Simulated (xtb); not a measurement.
xtb 6.7.1, GFN2-xTB: Co(OMe)(NMe2) (C[O][Co][N](C)C), charge 0, multiplicity 4, 15 atoms. The geometry is a generated start, not checked to be a minimum at this level.

| Property | Value |
|---|---|
| method | GFN2-xTB |
| --acc | 1 (default) |
| --etemp (K) | 300 (default) |
| detailed input (--input) | none: ANC optimiser, Lindh (1995) Hessian, microcycle=20, maxdispl=1.0, hlow=0.01 (default) |
| basis functions | 39 |
| valence electrons | 41 |

```xyz
15

Co     0.3181    -0.1278    -0.4908
O      1.0294    -0.4579    -1.9716
C      1.5212    -0.7571    -3.2133
H      1.0362    -0.1387    -3.9829
H      2.6049    -0.5753    -3.2624
H      1.3375    -1.8134    -3.4620
N     -0.4453     0.2416     1.0615
C     -1.2123     1.4436     1.3082
C     -0.4737    -0.6084     2.2318
H     -2.2641     1.1949     1.5188
H     -0.8163     1.9822     2.1807
H     -1.1760     2.1048     0.4407
H     -0.0776    -0.0754     3.1047
H     -1.5029    -0.9074     2.4669
H      0.1209    -1.5055     2.0698
```

Charge 0 and multiplicity 4 are set for this test and not shown to be the ground state. GFN-xTB has no spin term: --uhf 3 sets the occupations alone.

The structure is relaxed from this start with --opt LEVEL for the levels crude, sloppy, loose, lax, normal, tight, vtight, extreme, once each. Up to the end of the extreme run atoms move by at most 0.11 Å along an axis.

Problem. Choose the cheapest level whose final energy lies within 1 meV of that of extreme.

Solution. normal: 8 cycles against 14, ending 0.073 meV above.

| level | cycles | energy above the extreme run (meV) | gradient norm (eV/Å) |
|---|---|---|---|
| crude | 1 | 3.6 | 0.17 |
| sloppy | 1 | 3.6 | 0.17 |
| loose | 1 | 3.6 | 0.17 |
| lax | 4 | 1.8 | 0.098 |
| normal | 8 | 0.073 | 0.019 |
| tight | 8 | 0.073 | 0.019 |
| vtight | 13 | under 0.01 | 0.0023 |
| extreme | 14 | — | 0.0017 |
